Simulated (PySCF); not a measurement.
PySCF 2.14.0, CCSD(T) (frozen core)/cc-pvdz: cluster of 3 water molecules, 9 atoms. The geometry is a generated start, not checked to be a minimum at this level.

```
Item                                       Value
-------------------  ---------------------------
task                                     ccsd(t)
method                                        hf
basis                                    cc-pvdz
two-electron scheme  exact four-centre integrals
frozen core                                 true
mol.max_memory                          32000 MB
post.conv_tol                      1e-09 Hartree
post.conv_tol_normt                        1e-07
mf.init_guess                    minao (default)
mf.DIIS                          CDIIS (default)
mf.diis_space                        8 (default)
mf.conv_tol                      1e-09 (default)
basis functions                               72
```

Hardware: Arm Neoverse V2, 96 cores on 1 socket, no SMT, 1 L3 cache group; 94 cores' worth of CPU time may be used.

Run on 32 threads, 1 BLAS thread, it takes 5.5 s from launch to exit:

```bash
OMP_NUM_THREADS=32 OPENBLAS_NUM_THREADS=1 python -u run.py
```

From its output:

```
[INPUT] num. atoms = 9
[INPUT] num. electrons = 30
number of NR cGTOs = 72
basis = cc-pvdz
method = RHF
initial guess = minao
DIIS = <class 'pyscf.scf.diis.CDIIS'>
diis_space = 8
direct_scf = True
direct_scf_tol = 1e-13
max_memory 32000 MB (current use 109 MB)
integrals held in memory: True
CCSD nocc = 12, nmo = 69
diis_space = 6
max_memory 32000 MB (current use 207 MB)
...
init E= -227.606490402028
    CPU time for initialize scf      0.31 sec, wall time      0.03 sec
cycle= 1 E= -227.965949308625  delta_E= -0.359  |g|= 0.768  |ddm|= 2.25
    CPU time for cycle= 1      0.03 sec, wall time      0.00 sec
cycle= 2 E= -228.054483621521  delta_E= -0.0885  |g|= 0.391  |ddm|= 0.646
    CPU time for cycle= 2      0.05 sec, wall time      0.00 sec
cycle= 3 E= -228.08068256766  delta_E= -0.0262  |g|= 0.0437  |ddm|= 0.23
    CPU time for cycle= 3      0.05 sec, wall time      0.00 sec
cycle= 4 E= -228.08121943361  delta_E= -0.000537  |g|= 0.0102  |ddm|= 0.0332
    CPU time for cycle= 4      0.05 sec, wall time      0.00 sec
cycle= 5 E= -228.081263042275  delta_E= -4.36e-05  |g|= 0.00192  |ddm|= 0.0121
    CPU time for cycle= 5      0.05 sec, wall time      0.00 sec
cycle= 6 E= -228.081264669313  delta_E= -1.63e-06  |g|= 0.000717  |ddm|= 0.00257
    CPU time for cycle= 6      0.05 sec, wall time      0.00 sec
cycle= 7 E= -228.081264801528  delta_E= -1.32e-07  |g|= 0.000154  |ddm|= 0.000613
    CPU time for cycle= 7      0.05 sec, wall time      0.00 sec
cycle= 8 E= -228.081264812284  delta_E= -1.08e-08  |g|= 1.93e-05  |ddm|= 0.000235
    CPU time for cycle= 8      0.05 sec, wall time      0.00 sec
cycle= 9 E= -228.081264812529  delta_E= -2.45e-10  |g|= 6.39e-06  |ddm|= 3.26e-05
    CPU time for cycle= 9      0.05 sec, wall time      0.00 sec
...
    CPU time for CCSD iter      1.13 sec, wall time      0.10 sec
cycle = 9  E_corr(CCSD) = -0.636421953668738  dE = 6.80759263e-07  norm(t1,t2) = 7.67204e-06
    CPU time for CCSD iter      1.13 sec, wall time      0.10 sec
cycle = 10  E_corr(CCSD) = -0.636421994579721  dE = -4.09109835e-08  norm(t1,t2) = 2.28873e-06
    CPU time for CCSD iter      1.12 sec, wall time      0.10 sec
cycle = 11  E_corr(CCSD) = -0.636422005821601  dE = -1.12418795e-08  norm(t1,t2) = 9.59953e-07
    CPU time for CCSD iter      1.12 sec, wall time      0.10 sec
cycle = 12  E_corr(CCSD) = -0.636422022136921  dE = -1.63153204e-08  norm(t1,t2) = 4.46891e-07
    CPU time for CCSD iter      1.11 sec, wall time      0.10 sec
cycle = 13  E_corr(CCSD) = -0.636422032248775  dE = -1.01118537e-08  norm(t1,t2) = 2.03777e-07
    CPU time for CCSD iter      1.13 sec, wall time      0.10 sec
cycle = 14  E_corr(CCSD) = -0.636422034732269  dE = -2.48349341e-09  norm(t1,t2) = 8.62256e-08
    CPU time for CCSD iter      1.12 sec, wall time      0.10 sec
cycle = 15  E_corr(CCSD) = -0.636422035284124  dE = -5.51855783e-10  norm(t1,t2) = 4.17443e-08
    CPU time for CCSD iter      1.12 sec, wall time      0.10 sec
    CPU time for CCSD     16.85 sec, wall time      1.49 sec
CCSD converged
CCSD converged: True
wall of the CCSD part: 1.637 s
    CPU time for CCSD(T)    109.50 sec, wall time      3.45 sec
wall of the (T) part: 3.456 s
wall after the SCF: 5.093 s
```

Each time is the median wall time of two to five repeats, run one at a time on the otherwise empty machine; start-up is included. Unless noted, each process is bound to its own block of adjacent cores. Build: PyPI wheel: OpenMP (GNU), a bundled serial OpenBLAS 0.3.3 under its C layer, NumPy's threaded OpenBLAS held to generic ARMv8 kernels, libcint, Libxc. Other compilers and libraries give other times. Scratch files lie in a memory file system.

### Question
What holds this run back, and which change relieves it on the same cores with the result kept within 1.0 meV/atom in energy?

### Answer
The largest part is (T), 62 % of the time. One change that relieves it (others may too): going from task = ccsd(t), post.conv_tol = 1e-09 Hartree, post.conv_tol_normt = 1e-07, fno = not set to task = fno-ccsd(t), post.conv_tol = 1e-07 (default), post.conv_tol_normt = 1e-05 (default), fno = 0.0001, the fastest of the measured ones that keep the result: 5.5 s to 4.1 s (1.3× as fast). The largest move is in (T): 3.5 s to 2.6 s. The count of CCSD iterations goes from 15 to 10. These two results differ by: energy 0.82 meV/atom. Others tried: task = ccsd(t), fno = not set, post.conv_tol = 1e-05 Hartree, post.conv_tol_normt = 0.001 (5.0 s); task = fno-ccsd(t), fno = 1e-06, post.conv_tol = 1e-07 (default), post.conv_tol_normt = 1e-05 (default) (5.4 s); task = ccsd(t), fno = not set, post.conv_tol = 1e-07 (default), post.conv_tol_normt = 1e-05 (default) (5.4 s); task = fno-ccsd(t), fno = 1e-05, post.conv_tol = 1e-07 (default), post.conv_tol_normt = 1e-05 (default) (5.6 s).
